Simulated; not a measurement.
The reference is MgS in the rock salt structure (space group Fm-3m, No. 225; a = 5.2296 Å). Axes: x, y, z lie along the cube axes.

Computed with PBE, without spin-orbit coupling, earlier PAW set.

A first run, uniaxial strain ε_yy = −1.13 %, gives secant values C11 ≈ 150 GPa and C12 ≈ 43 GPa from its stress. A second run applies biaxial strain −2.36 %, plane normal [001], relaxed out of plane.

Q: What does linear elasticity predict for −ε⊥/ε∥ in the second run, and what does the run give?

A: Linear elasticity: 2 C12/C11 = 0.57. The run gives 0.63; any difference comes from nonlinear terms at these strains and numerical noise.

No phonon test of stability was made.
